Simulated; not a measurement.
For SiF4 (I-43m, No. 217, 5 atoms in the cell), PBE-D3(BJ) (plane waves, PAW) gives:

* **equilibrium lattice constant a**: 5.524 Å
* **cohesive energy**: 5.04 eV/atom

**Question.** What does HSE06 (plane waves, PAW) give for the same quantities?

**Answer.** 
- lattice constant a: 5.694 Å (goes up by 3.1 %)
- cohesive energy: 4.86 eV/atom (falls by 0.18 eV/atom)

Changes are worked out from the printed values.

Unless a cell is named, each level is at its own relaxed cell (PBE-D3(BJ) 16.87, HSE06 18.46 Å³/atom).

Caveats: the relaxation could not lower the start's symmetry, so the cell can be a saddle point above a distorted one (PBE-D3(BJ), HSE06). The program's density-functional and Hartree–Fock values are scalar-relativistic unless marked +SOC, with PAW data made under PBE.
